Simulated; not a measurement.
CsCl-type TlI (high-temperature phase), treated with LDA (plane waves, PAW).

Run with plane-wave cutoff 520 eV, 8×8×8 k mesh, Fermi–Dirac smearing 0.01 eV, scalar-relativistic PAW data made under PBE.

Cell (relaxed at this level):

```
CELL_PARAMETERS angstrom
      4.06301     0.00000     0.00000
      0.00000     4.06301     0.00000
      0.00000     0.00000     4.06301
ATOMIC_POSITIONS crystal
  Tl 0.00000 0.00000 0.00000
  I  0.50000 0.50000 0.50000
```

Task: What does this level give for the smallest direct gap on the k points sampled, band gap, bulk modulus and Γ–Γ gap?

Result: 
- smallest direct gap on the k points sampled = 1.60 eV
- band gap = 1.09 eV
- bulk modulus = 28.2 GPa
- Γ–Γ gap = 6.78 eV

Note: the volume lies 9 % below that of the published cell.

Spin–orbit coupling is not included; with these elements it can move the gap by several tenths of an eV or more.

Static lattice: no zero-point or thermal effects.

Computing time: about 70 core-seconds (a rough figure).
